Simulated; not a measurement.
Structure of amorphous Ti20O38 (periodic cell): The frame is taken from the quench, at a set temperature of 300 K (mean kinetic temperature of the stretch 324 K), run with the CHGNet potential and a short-range wall. O atoms were pushed apart under 1.9 Å during the dynamics, to hinder bonds among them. The volume is set by the preparation, not predicted. It is a model cell: composition and starting density were chosen by hand, and all elements were melted together. Formal charges leave 4 electrons over. Levels lie close to the Fermi energy in this frame, and no moments were tried. The stretch lasted under a few ps.

```
CELL_PARAMETERS angstrom
      8.75069     0.00000     0.00000
      0.00000     8.75069     0.00000
      0.00000     0.00000     8.75069
ATOMIC_POSITIONS crystal
  Ti 0.94912 0.35801 0.99005
  Ti 0.71383 0.09720 0.32886
  Ti 0.18074 0.81336 0.11988
  Ti 0.10527 0.67717 0.73080
  Ti 0.60804 0.76379 0.29789
  Ti 0.26816 0.17620 0.93224
  Ti 0.74036 0.70712 0.89427
  Ti 0.55495 0.40670 0.82289
  Ti 0.68110 0.46627 0.17189
  Ti 0.70349 0.98359 0.66918
  Ti 0.96947 0.91436 0.43694
  Ti 0.43195 0.75026 0.70009
  Ti 0.37374 0.51159 0.45444
  Ti 0.35425 0.94994 0.42904
  Ti 0.97024 0.55808 0.37856
  Ti 0.48496 0.22351 0.57711
  Ti 0.29807 0.47517 0.12448
  Ti 0.61897 0.10336 0.00359
  Ti 0.94787 0.00001 0.86943
  Ti 0.13363 0.32874 0.64904
  O  0.69522 0.17543 0.52566
  O  0.73888 0.89281 0.44499
  O  0.16352 0.99276 0.47831
  O  0.74659 0.58775 0.37245
  O  0.45689 0.72901 0.46614
  O  0.07126 0.46192 0.81265
  O  0.91056 0.46060 0.17787
  O  0.48326 0.97968 0.61966
  O  0.44455 0.35573 0.00664
  O  0.63506 0.18512 0.79562
  O  0.29607 0.31085 0.48353
  O  0.54687 0.42805 0.59786
  O  0.12785 0.98694 0.00682
  O  0.45623 0.11422 0.37303
  O  0.73328 0.93921 0.90243
  O  0.91220 0.97171 0.65592
  O  0.16457 0.30753 0.07751
  O  0.92605 0.08450 0.32285
  O  0.41768 0.04498 0.98785
  O  0.19697 0.53065 0.31326
  O  0.65347 0.67888 0.09794
  O  0.09425 0.14634 0.78000
  O  0.96003 0.75568 0.88539
  O  0.02496 0.77552 0.25606
  O  0.74970 0.46457 0.92915
  O  0.65569 0.25127 0.15828
  O  0.26289 0.56736 0.62184
  O  0.87036 0.17400 0.97812
  O  0.35519 0.84725 0.23222
  O  0.48779 0.61419 0.84703
  O  0.98704 0.39446 0.50013
  O  0.25246 0.82044 0.75683
  O  0.67529 0.76638 0.69728
  O  0.22081 0.63316 0.00304
  O  0.65855 0.95626 0.17340
  O  0.46764 0.51037 0.25701
  O  0.35284 0.27560 0.75301
  O  0.00196 0.70339 0.55583
```

All values below come from PBE, scalar-relativistic without spin-orbit coupling (plane waves to 420 eV, PAW). Sampling: one k-point at (1/4, 1/4, 1/4); Fermi-Dirac width 0.02 eV; no spin polarisation. One k-point is coarse where levels lie close to the Fermi energy, as here: forces can move by some tenths of an eV/Å on a denser mesh.

Problem. What static pressure (without the ions' kinetic part) does the frame have on this sampling and cutoff?

Solution. 15.4 kbar

Problem. Give the forces on the atoms.

Solution. 
| atom | Fx | Fy | Fz |
|---|---|---|---|
| Ti1 | 1.06 | 1.75 | -0.06 |
| Ti2 | 0.45 | 0.17 | -0.53 |
| Ti3 | 0.01 | -0.36 | -0.44 |
| Ti4 | -0.52 | -1.24 | 1.54 |
| Ti5 | 0.99 | -0.88 | -0.55 |
| Ti6 | -0.49 | -0.17 | 0.41 |
| Ti7 | -0.37 | -0.05 | 0.27 |
| Ti8 | -0.33 | 0.12 | 0.30 |
| Ti9 | 0.93 | 1.66 | 0.35 |
| Ti10 | -1.32 | 0.54 | -0.52 |
| Ti11 | 0.29 | 0.28 | -0.55 |
| Ti12 | 2.04 | -0.90 | -1.38 |
| Ti13 | 0.08 | -0.85 | -0.60 |
| Ti14 | 0.62 | -0.99 | -0.39 |
| Ti15 | -0.60 | -0.58 | -0.44 |
| Ti16 | -0.40 | -1.00 | -0.56 |
| Ti17 | -1.21 | 0.44 | -0.51 |
| Ti18 | -0.25 | -0.31 | 0.53 |
| Ti19 | 2.26 | -0.55 | 0.44 |
| Ti20 | 0.73 | 0.17 | -0.44 |
| O21 | 0.02 | -0.35 | -0.03 |
| O22 | -0.33 | 0.23 | -0.82 |
| O23 | -0.11 | -0.12 | 0.15 |
| O24 | -0.21 | 0.56 | -0.96 |
| O25 | -0.28 | 0.62 | 0.78 |
| O26 | -1.03 | -0.85 | -0.27 |
| O27 | -0.04 | -0.48 | -0.38 |
| O28 | -1.32 | -0.32 | 0.53 |
| O29 | -0.23 | -0.06 | -0.52 |
| O30 | -0.63 | 0.47 | -0.02 |
| O31 | -0.25 | -0.10 | 0.41 |
| O32 | -0.06 | 0.36 | 0.05 |
| O33 | -0.01 | -0.24 | 0.46 |
| O34 | 0.78 | 0.62 | -0.48 |
| O35 | -0.09 | -0.36 | -0.54 |
| O36 | 0.67 | 0.35 | 0.26 |
| O37 | -0.24 | -0.25 | -0.66 |
| O38 | -0.82 | -0.12 | 0.07 |
| O39 | 0.37 | 0.19 | -0.32 |
| O40 | -0.28 | 0.28 | -0.26 |
| O41 | 0.26 | 0.28 | -0.29 |
| O42 | 0.74 | 1.78 | -0.33 |
| O43 | -0.92 | 0.18 | -0.26 |
| O44 | -0.48 | 0.46 | 0.89 |
| O45 | -0.03 | 0.20 | -0.54 |
| O46 | 0.78 | -0.39 | 1.52 |
| O47 | -0.28 | 0.42 | 1.20 |
| O48 | -0.06 | -0.61 | 0.30 |
| O49 | -0.22 | 0.09 | -0.06 |
| O50 | 0.66 | -0.30 | 0.02 |
| O51 | 0.61 | -0.33 | 0.85 |
| O52 | -0.82 | 1.44 | 0.35 |
| O53 | -0.38 | -0.62 | 0.50 |
| O54 | 0.42 | 0.33 | 1.75 |
| O55 | -0.47 | -0.17 | 0.68 |
| O56 | 1.42 | -0.14 | -0.13 |
| O57 | -0.62 | -0.39 | 0.63 |
| O58 | -0.46 | 0.09 | -1.39 |
(forces in eV/Å)
